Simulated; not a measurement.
# GaN, response to strain

The reference is GaN in the zinc blende structure (space group F-43m, No. 216; a = 4.4979 Å).

Strains are applied to the cell and any free atomic positions relax.

Level of theory: r2SCAN, PAW, 500 eV (without spin-orbit coupling).

```
isotropic strain (%)  band gap (eV)
--------------------  -------------
0                              2.17
0.5                            2.07
1                              1.97
1.5                               ?
2                              1.77
2.5                            1.67
3                              1.57
```

Question: Fit E_g = E₀ + Dε (ε in %) to the rows shown and predict the withheld row.

Answer: Least squares on the printed values gives E₀ = 2.17 eV, D = -200 meV per % of strain (largest residual 0.00 eV); this predicts 1.87 eV, and the run gives 1.87 eV, in agreement.

Whether these cells are dynamically stable was not tested. This is not the structure that GaN has at room temperature and ambient pressure.
